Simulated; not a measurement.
Smallest direct gap on the k points sampled of fluorite PbF2 (high-temperature phase) at several levels of theory

No measured value is used here.

| level (code) | value (eV) |
|---|---|
| LDA+SOC | 4.04 |
| r²SCAN+SOC | ___ |
| r²SCAN0 | 6.95 |
| G0W0@r²SCAN | 7.24 ± 0.008 |

Question: Some entries are withheld; supply them.

Answer: 
- r²SCAN+SOC, value (eV): 4.66

Computed values are for a static lattice. Levels without +SOC have no spin–orbit coupling; where heavier elements are present it shifts gaps, mostly down, and can invert bands.  A ± on a computed value is a rough bar: the spread of its extrapolation, a floor set from checks against published values, or a statistical error. G0W0@r²SCAN: filled d or f shells below the valence bands can shift G0W0 gaps through exchange with them, which wasn't tested here. Values are at the measured cell. Cutoffs and k meshes differ between the levels. The program's density-functional and Hartree–Fock values are scalar-relativistic unless marked +SOC, with PAW data made under PBE.
